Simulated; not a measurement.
```yaml
crystal:
  lattice:
    - [-6.06556, 6.07248, 6.05486]
    - [6.05413, -6.03509, 6.00742]
    - [6.04255, 6.01307, -6.01804]
  atoms:
    - { symbol: Si, position: [0.99499, 0.22555, 0.72601] }
    - { symbol: Sn, position: [0.99715, 0.47735, 0.49375] }
    - { symbol: Sn, position: [0.99019, 0.75518, 0.26608] }
    - { symbol: Sn, position: [0.25084, 0.02132, 0.75906] }
    - { symbol: Si, position: [0.97581, 0.00126, 0.97660] }
    - { symbol: Sn, position: [0.24848, 0.25495, 0.51413] }
    - { symbol: Sn, position: [0.24045, 0.49601, 0.24940] }
    - { symbol: Si, position: [0.52891, 0.75311, 0.78029] }
    - { symbol: Sn, position: [0.26967, 0.76605, 0.01132] }
    - { symbol: Sn, position: [0.49114, 0.00183, 0.48334] }
    - { symbol: Si, position: [0.49937, 0.23866, 0.22781] }
    - { symbol: Sn, position: [0.73311, 0.50195, 0.74671] }
    - { symbol: Si, position: [0.51979, 0.50939, 0.01675] }
    - { symbol: Si, position: [0.75902, 0.76766, 0.49448] }
    - { symbol: Si, position: [0.74984, 0.99264, 0.24699] }
    - { symbol: Sn, position: [0.74326, 0.23780, 0.01060] }
    - { symbol: Sn, position: [0.25017, 0.48029, 0.97966] }
    - { symbol: Sn, position: [0.27307, 0.75601, 0.74603] }
    - { symbol: Si, position: [0.24980, 0.00600, 0.50567] }
    - { symbol: Si, position: [0.50495, 0.26930, 0.01204] }
    - { symbol: Sn, position: [0.24364, 0.22568, 0.23015] }
    - { symbol: Si, position: [0.50138, 0.51272, 0.77868] }
    - { symbol: Sn, position: [0.51786, 0.75313, 0.52145] }
    - { symbol: Si, position: [0.75423, 0.98754, 0.01104] }
    - { symbol: Si, position: [0.52556, 0.01947, 0.24560] }
    - { symbol: Sn, position: [0.76526, 0.24964, 0.75337] }
    - { symbol: Sn, position: [0.73395, 0.50307, 0.47846] }
    - { symbol: Sn, position: [0.00085, 0.77148, 0.00358] }
    - { symbol: Si, position: [0.73455, 0.75708, 0.25333] }
    - { symbol: Si, position: [0.98110, 0.99595, 0.73923] }
    - { symbol: Si, position: [0.97887, 0.21672, 0.48786] }
    - { symbol: Si, position: [0.99276, 0.49524, 0.25054] }
```

The mixing enthalpy is taken against the end members in the diamond type, relaxed in the same cell and mesh.

Method: PBE (plane waves to 420 eV, PAW). Spin–orbit coupling is left out. Its k-point mesh 3×3×3, Fermi–Dirac width 0.01 eV.

**Question.** Give the composition and order of this alloy cell, and its volume, bond lengths, mixing enthalpy and gap.

**Answer.** A 32-atom cell of (Si,Sn) started in the diamond structure, site fractions Si 0.500, Sn 0.500, short-range order +0.06 in the first shell of the mixed sites (0 is random, a negative value favours unlike neighbours), space group P1 at the end.
- volume per atom: 27.55 Å³
- Si–Sn bonds: 2.631 Å on average, from 2.578 to 2.706 (30)
- Si–Si bonds: 2.433 Å on average, from 2.393 to 2.479 (17)
- Sn–Sn bonds: 2.809 Å on average, from 2.748 to 2.858 (17)
- mixing enthalpy per site of the mixed sublattice: 141 meV
- departure of the mean lattice parameter from Vegard's line: -0.3 %
- PBE gap over the mesh and listed points off it: closed or nearly so
